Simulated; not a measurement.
DFT, r2SCAN, plane waves, the program's default PAW files: BaS2, supercell, atoms displaced (from the phase in space group 15, mp-684) (S16Ba8), 24 atoms. Basis and mesh were picked for this test and aren't claimed converged.

```yaml
cell: 10.53, 10.53, 9.10 Å; 114.7, 114.7, 54.3°
distance_to_the_nearest_atom: 2.08 to 3.20 Å
task: single point
k mesh: 2×2×2
hamiltonian.xc: r2scan
kind_of_files: paw
scf.occupations.method: fermi_dirac
scf.occupations.width: 0.05 eV
scf.initial_density.chi_scale: 0.1
output.forces: true
binding of workers (--pin): off
k-point pools (--kpoint-pools): 1
memory maximum (--max-ram): 8GiB
accuracy: medium (default)
basis.precision: auto (default)
basis.xc_grid: 4 (default)
scf.eigensolver.kind: auto (default)
scf.convergence.dr2_threshold: 7.24544e-07 (default)
scf.lower_state_search: light (default)
k-points after symmetry: 8
bands_at_the_start: 112
electrons: 176
plane waves at Γ: 18441
cutoff (eV): 500
FFT grid: 80×80×72
symmetry_operations: 1
```

Settings of this run: scf.mixing.algorithm = anderson, scf.mixing.preconditioner = auto, scf.mixing.ndim = 1, scf.algorithm = auto; 4 threads.

| iteration | dr2 (eV) | Hψ |
|---|---|---|
| 1 | 1.58e1 | 5311 |
| 2 | 3.66e0 | 1827 |
| 3 | 1.24e0 | 1020 |
| 4 | 4.66e-1 | 919 |
| 5 | 1.84e-1 | 993 |
| 6 | 7.50e-2 | 862 |
| 7 | 3.15e-2 | 761 |
| 8 | 1.35e-2 | 761 |
| 9 | 5.90e-3 | 761 |
| 10 | 2.62e-3 | 761 |
| 11 | 1.17e-3 | 761 |
| 12 | 5.30e-4 | 761 |
| 13 | 2.41e-4 | 832 |
| 14 | 1.10e-4 | 761 |
| 15 | 5.08e-5 | 761 |
| 16 | 2.35e-5 | 761 |
| 17 | 1.09e-5 | 761 |
| 18 | 5.04e-6 | 761 |
| 19 | 2.35e-6 | 761 |
| 20 | 1.09e-6 | 761 |
| 21 | 5.10e-7 | 2336 |

It converged after 21 SCF iterations.

**Question.** Which change of one setting makes this cycle converge in far fewer steps?

**Answer.** Several could match; the one computed here: scf.mixing.ndim = not set (9 SCF iterations) or scf.mixing.ndim = 4 (9 SCF iterations) or scf.mixing.ndim = 16 (9 SCF iterations), all else kept. With more settings changed, the fewest of all runs of this system: scf.mixing.algorithm = auto (default), scf.mixing.preconditioner = local_kerker, scf.mixing.ndim = not set (7). In that run the program took: scf.eigensolver.kind band_cg, --slots 4. The first change moves the result by: energy under 0.001 meV/atom, forces (largest component) 0.047 meV/Å. Counts are of single runs.

Keys are those of the program.
